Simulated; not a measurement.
# Element substitutions in MoSi2

Take MoSi$_{2}$ (space group I4/mmm, No. 139; a = 3.202 Å, c = 7.819 Å) as the base.

Each row replaces one element on all its sites; cell and atoms are relaxed.

The values are results of DFT with r2SCAN, PAW potentials and a 500 eV plane-wave cutoff, no SOC, not measurements.

```
change   c/a ratio  volume per atom
-------  ---------  ---------------
base         2.442         13.36 Å³
Si → Pb      2.665         22.04 Å³
Mo → Nb      2.510         14.65 Å³
Mo → Os      2.260         13.32 Å³
Mo → Bi      3.677         23.53 Å³
```

Stability against distortions was not tested. As relaxed here, MoPb2, NbSi2, OsSi2 and BiSi2 are hypothetical phases, not in the database extracts checked. The final runs are not spin-polarised. An odd electron count without spin: NbSi2 and BiSi2. BiSi2 changed shape or symmetry markedly on relaxing and may have left the parent's structure type. MoPb2 and OsSi2 have a high density of states at the Fermi level and may be magnetic at this level.
